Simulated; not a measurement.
The starting structures come from a database of crystals and need not be the phases stable at ambient conditions.

 Where the default PAW files enter, the runs use the earlier of the program's two default sets.

```yaml
crystal:
  lattice:
    - [3.38795, 0.00000, 0.00000]
    - [0.00000, 5.63274, 0.00000]
    - [0.00000, 0.00000, 6.58922]
  atoms:
    - { symbol: Zr, position: [0.75000, 0.75154, 0.10842] }
    - { symbol: Zr, position: [0.25000, 0.24846, 0.89158] }
    - { symbol: Zr, position: [0.25000, 0.74846, 0.60842] }
    - { symbol: Zr, position: [0.75000, 0.25154, 0.39158] }
    - { symbol: O, position: [0.25000, 0.97802, 0.34076] }
    - { symbol: O, position: [0.75000, 0.02198, 0.65924] }
    - { symbol: O, position: [0.75000, 0.52198, 0.84076] }
    - { symbol: O, position: [0.25000, 0.47802, 0.15924] }
    - { symbol: O, position: [0.25000, 0.86074, 0.92350] }
    - { symbol: O, position: [0.75000, 0.13926, 0.07650] }
    - { symbol: O, position: [0.75000, 0.63926, 0.42350] }
    - { symbol: O, position: [0.25000, 0.36074, 0.57650] }
```

Space group of this cell: Pnma. The cell is taken as given; by r2SCAN its mean pressure is -9.1 GPa.

Method: r2SCAN (plane waves, PAW).

The current runs along the normal of the first two printed vectors; no spin-orbit coupling. Scaled by the factor s: the length along the current (ions clamped). Meshes 10×6×6 and 10×6 across the current in all rows.

```csv
s,mean pressure (GPa),slowest mid-gap decay constant κ (1/Å)
0.97,-0.8,?
1.00,-9.1,0.432
1.03,-15.8,0.413
```

Question: Take the slope of the slowest mid-gap decay constant κ against ln s from the two given rows, extrapolate to s = 0.97, and say what the run there gives.

Answer: Slope = (0.413 − 0.432) / ln 1.03 = -0.643 1/Å. The line gives 0.432 + (-0.643) × ln 0.97 = 0.452 1/Å. The run gives 0.451 1/Å, 0.001 1/Å under the line, 3 % of the predicted step.
